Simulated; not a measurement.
Start from WS2 (space group P6_3/mmc, No. 194; a = 3.154 Å, c = 12.141 Å; layered, stacked along the Cartesian z axis). Axes: x lies along a and z along c of the hexagonal cell.

Calculations: Kohn–Sham DFT with the PBE-D3(BJ) functional, run with PAW and 420 eV plane waves, scalar-relativistic without spin-orbit coupling.

Strains are applied to the cell and any free atomic positions relax.

One change was made to it. Results:

The hole mass becomes 0.47 mₑ along x, 0.57 mₑ along y, 0.96 mₑ along z (at Γ) (base: 0.88 mₑ along c, 0.55 mₑ across (at Γ)); the valence-band top at Γ (three highest levels, from the VBM) goes from 0.00, -1.30, -1.42 eV to 0.00, -1.21, -1.40 eV; the energy grows by 4.3 meV/atom; the pressure (mean of the normal stresses, compression positive) goes from zero to -1.80 GPa; the largest internal atomic displacement amounts to 0.013 Å.

Which of these changes matches the shifts?
A. uniaxial strain ε_xx = +1.20 %
B. uniaxial strain ε_xx = +3.00 %
C. uniaxial strain ε_xx = +2.40 %
D. uniaxial strain ε_xx = +1.80 %

D, uniaxial strain ε_xx = +1.80 %. For comparison, the valence-band top at Γ in the other runs: uniaxial strain ε_xx = +2.40 % gives 0.00, -1.19, -1.40 eV; uniaxial strain ε_xx = +1.20 % gives 0.00, -1.24, -1.41 eV; uniaxial strain ε_xx = +3.00 % gives 0.00, -1.16, -1.39 eV.

With W present, leaving out spin-orbit coupling can change the band edges. The levels and masses belong to the bands next to the band gap. Effective masses come from finite differences of ±0.01 Å⁻¹. No phonon test of stability was made.
